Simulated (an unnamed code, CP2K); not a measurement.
An unnamed-code input for a self-consistent single point of MgAl (P-6m2, 2 atoms in the cell) (DFT, LDA (PW92), plane waves, PAW files made with PBE):

Unnamed-code input:
```yaml
# MgAl
crystal:
  lattice:
    - [2.93396300, 0.00000000, 0.00000000]
    - [-1.46698200, 2.54088600, 0.00000000]
    - [0.00000000, 0.00000000, 4.75445000]
  atoms:
    - { symbol: Mg, position: [0.00000000, 0.00000000, 0.50000000] }
    - { symbol: Al, position: [0.33333300, 0.66666700, 0.00000000] }
kpoints:
  mp_grid:
    grid: [10, 10, 6]
hamiltonian:
  xc: lda
  pseudopotentials:
    paw: { folder: ./paw }
    kind: paw
scf:
  occupations:
    method: gaussian
    width: 0.1 eV
output:
  forces: true
  eigenvalues: true
  stress: true
```

Q: Give the CP2K input for the same structure, mesh, smearing and functional.

A: This is the input that was run; spellings and numerical settings could be chosen otherwise.

```
&GLOBAL
  PROJECT scf
  RUN_TYPE ENERGY_FORCE
  PRINT_LEVEL MEDIUM
&END GLOBAL
&FORCE_EVAL
  METHOD Quickstep
  STRESS_TENSOR ANALYTICAL
  &DFT
    BASIS_SET_FILE_NAME BASIS_MOLOPT
    POTENTIAL_FILE_NAME GTH_POTENTIALS
    &QS
      METHOD GPW
      EPS_DEFAULT 1E-10
    &END QS
    &MGRID
      CUTOFF 1000
      REL_CUTOFF 60
      NGRIDS 5
    &END MGRID
    &SCF
      SCF_GUESS ATOMIC
      EPS_SCF 1E-7
      MAX_SCF 100
      ADDED_MOS 4
      &DIAGONALIZATION
        ALGORITHM STANDARD
      &END DIAGONALIZATION
      &MIXING
        METHOD BROYDEN_MIXING
        ALPHA 0.3
        NBUFFER 8
      &END MIXING
      &SMEAR ON
        METHOD GAUSSIAN
        SIGMA [eV] 0.1
      &END SMEAR
    &END SCF
    &KPOINTS
      SCHEME MONKHORST-PACK 10 10 6
      GAMMA_CENTERED T
    &END KPOINTS
    &XC
      &XC_FUNCTIONAL PADE
      &END XC_FUNCTIONAL
    &END XC
    &PRINT
      &MO
        EIGENVALUES T
        OCCUPATION_NUMBERS T
        NDIGITS 8
        FILENAME mo
        &EACH
          QS_SCF 0
        &END EACH
        ADD_LAST NUMERIC
      &END MO
      &MULLIKEN ON
      &END MULLIKEN
    &END PRINT
  &END DFT
  &SUBSYS
    &CELL
      A 2.93396300 0.00000000 0.00000000
      B -1.46698200 2.54088600 0.00000000
      C 0.00000000 0.00000000 4.75445000
      PERIODIC XYZ
    &END CELL
    &COORD
      Mg       0.00000000     0.00000000     2.37722500
      Al      -0.00000180     1.69392485     0.00000000
    &END COORD
    &KIND Mg
      BASIS_SET DZVP-MOLOPT-SR-GTH
      POTENTIAL GTH-PADE-q10
    &END KIND
    &KIND Al
      BASIS_SET DZVP-MOLOPT-SR-GTH
      POTENTIAL GTH-PADE-q3
    &END KIND
  &END SUBSYS
  &PRINT
    &FORCES ON
    &END FORCES
    &STRESS_TENSOR ON
    &END STRESS_TENSOR
  &END PRINT
&END FORCE_EVAL
```

Basis, cutoffs, solver keys and any potentials are the target program's own. This input uses DFT LDA (Pade form), GPW, DZVP-MOLOPT-SR-GTH basis, GTH-PADE potentials (GTH_POTENTIALS). LDA parametrisations can differ slightly between programs. Both were run: pressure 2.71 GPa in the unnamed code and 3.89 in CP2K. The unnamed code's pressure is the one without its finite-basis correction.

On CP2K: the starting cell comes from a database of computed structures (which also holds hypothetical and non-ambient phases and stackings), without a prior relaxation at this level. For this run, on top of that: lattice scaled by 0.98. Values carry the incompleteness of an atom-centred basis. With a pressure of about 4 GPa the cell is away from its equilibrium volume at this level.

On the unnamed code: the starting cell comes from a database of computed structures (which also holds hypothetical and non-ambient phases and stackings), without a prior relaxation at this level. For this run, on top of that: lattice scaled by 0.98.
